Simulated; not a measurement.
Data:

```xyz
5
Lattice="3.9555 0.0000 0.0000 0.0000 3.9555 0.0000 0.0000 0.0000 3.9555" Properties=species:S:1:pos:R:3 pbc="T T T"
Ba     1.9778     1.9778     1.9778
Ti     0.0000     0.0000     0.0000
O      1.9778     0.0000     0.0000
O      0.0000     1.9778     0.0000
O      0.0000     0.0000     1.9778
```

All values below come from PBEsol with spin-orbit coupling, rigid bands (plane waves, PAW). Condition of this run: hydrostatic pressure 2 GPa (the target of the relaxation). Geometry: cell and atoms relaxed with PBEsol, then loaded as said.

**Question.** Predict the electron conductivity mass (n e² τ/σ) at 300 K, by direction if it differs.

**Answer.** 0.68 mₑ.

**Question.** What conductivity effective mass do dilute holes have at 300 K?

**Answer.** 1.83 mₑ.

**Question.** And the band gap?

**Answer.** 1.82 eV at this level; semilocal functionals usually fall short of the measured gap.

Rigid bands, one relaxation time for all states, no polarons.

BaTiO3 under load (space group Pm-3m) is not the form stable at room temperature and pressure; it is a metastable, high-pressure, high- or low-temperature or hypothetical form.
